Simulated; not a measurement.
Spinel ZnAl2O4 was calculated with PBEsol (plane waves, PAW).

Excerpt of the program's output:

```
WARN output.stress: scf.convergence.dr2_threshold = 1.6e-8 eV (the default of a walk held to its f_tol) is looser than the 1.4e-9 eV advised for a printed …
Relaxation: its limit of steps is 80 (relax.max_steps)
Crystal: 14 atoms, lattice volume = 127.120 Å³
Basis set: ecut = 520 eV, 3479 PW (Γ), exchange–correlation on 90×90×90 points (8 copies of the dense FFT grid, shifted against one another)
Bands: 56, of which v1, the nominal top of the filled ones, is band 42 counted from 1 (41 counted from 0)
Symmetry: 48 space group operations
Space group: Fd-3m (ITA 227), of the structure as read, at distance tolerance 5.0e-5 Å
k-points: 29 of 512
Functional: x = pbesol(κ = 0.804, μ = 0.12345679012345678), c = pbesol(β = 0.046)
SCF iter   1: F=—  HF=-13163.981132 eV  |F-HF|=—  |Δ(HF+E_count)|=         —  Δρ=1.60e-2  dr2=2.52e-1
SCF iter   2: F=—  HF=-13163.904829 eV  |F-HF|=—  |Δ(HF+E_count)|=   7.63e-2  Δρ=2.30e-3  dr2=4.31e-3
  ...
SCF 1 converged in 6 iterations: F = -13163.904605 eV  dr2 = 2.53e-7
Crystal: 14 atoms, lattice volume = 127.120 Å³
Initial density: handed on by an earlier stage of this run
  ...
SCF iter   3: F=-13163.908286 eV  HF=-13163.908286 eV  |F-HF|=1.87e-8  |Δ(HF+E_count)|=   4.25e-9  Δρ=3.40e-6  dr2=9.03e-9
SCF 4 converged in 3 iterations: F = -13163.908286 eV  dr2 = 9.03e-9
relax step   4: F+E_penalty+E_count = -13163.90828563 eV  Δ(F+E_penalty+E_count) = -5.348e-10 eV  max|allowed force component| = 4.436e-5 eV/Å  Δτ_max = 0.0000 Å  (3 SCF iters, accepted)
SCF converged after 3 iterations
Free energy (F): -13163.908286 eV
Internal energy: -13163.908286 eV  (E = F + TS)
E sigma→0 (E₀):  -13163.908286 eV
Fermi energy:    10.141845 eV
--- Forces (eV/Å), atoms counted from 1 ---
  atom   1  Al     0.00000000     0.00000000    -0.00000000
  atom   2  Al     0.00000000    -0.00000000    -0.00000000
  atom   3  Al     0.00000000     0.00000000     0.00000000
  atom   4  Al     0.00000000     0.00000000     0.00000000
  atom   5  Zn    -0.00000000    -0.00000000    -0.00000000
  atom   6  Zn     0.00000000     0.00000000    -0.00000000
  atom   7  O     -0.00004436     0.00004436    -0.00004436
  atom   8  O     -0.00004436     0.00004436     0.00004436
  atom   9  O     -0.00004436    -0.00004436     0.00004436
  atom  10  O      0.00004436    -0.00004436     0.00004436
  atom  11  O      0.00004436     0.00004436     0.00004436
  atom  12  O     -0.00004436    -0.00004436    -0.00004436
  atom  13  O      0.00004436    -0.00004436    -0.00004436
  atom  14  O      0.00004436     0.00004436    -0.00004436
--- Stress (GPa, compression-positive) ---
        8.987889       0.000000      -0.000000
        0.000000       8.987889      -0.000000
       -0.000000      -0.000000       8.987889
  P = ⅓ Tr σ = 8.9879 GPa (89.879 kbar)
```

Task: Write an input file that produces this run.

Result: One answer among several that fit: 
Input:
```yaml
crystal:
  lattice:
    - [0.0, 3.9908134391, 3.9908134391]
    - [3.9908134391, 0.0, 3.9908134391]
    - [3.9908134391, 3.9908134391, 0.0]
  atoms:
    - { symbol: Al, position: [0.625, 0.125, 0.625] }
    - { symbol: Al, position: [0.125, 0.625, 0.625] }
    - { symbol: Al, position: [0.625, 0.625, 0.125] }
    - { symbol: Al, position: [0.625, 0.625, 0.625] }
    - { symbol: Zn, position: [0.0, 0.0, 0.0] }
    - { symbol: Zn, position: [0.25, 0.25, 0.25] }
    - { symbol: O, position: [0.388901876, 0.8332943719, 0.388901876] }
    - { symbol: O, position: [0.4167056281, 0.861098124, 0.861098124] }
    - { symbol: O, position: [0.388901876, 0.388901876, 0.8332943719] }
    - { symbol: O, position: [0.861098124, 0.4167056281, 0.861098124] }
    - { symbol: O, position: [0.388901876, 0.388901876, 0.388901876] }
    - { symbol: O, position: [0.861098124, 0.861098124, 0.861098124] }
    - { symbol: O, position: [0.8332943719, 0.388901876, 0.388901876] }
    - { symbol: O, position: [0.861098124, 0.861098124, 0.4167056281] }
basis:
  ecutwfc: 520
  ecutrho_ratio: 4
  xc_grid: 2
kpoints:
  mp_grid: { grid: [8, 8, 8] }
hamiltonian:
  xc: pbesol
  dispersion: none
  pseudopotentials: { kind: paw }
scf:
  occupations: { method: fermi_dirac, width: 0.01 }
output:
  forces: true
  stress: true
  eigenvalues: true
relax:
  f_tol: 0.004
  escape_saddle: false
  max_steps: 80
```

The cell is one volume of an energy–volume scan, off the minimum.

The PAW data were made under PBE.

The program is a quantum-chemistry and plane-wave code.
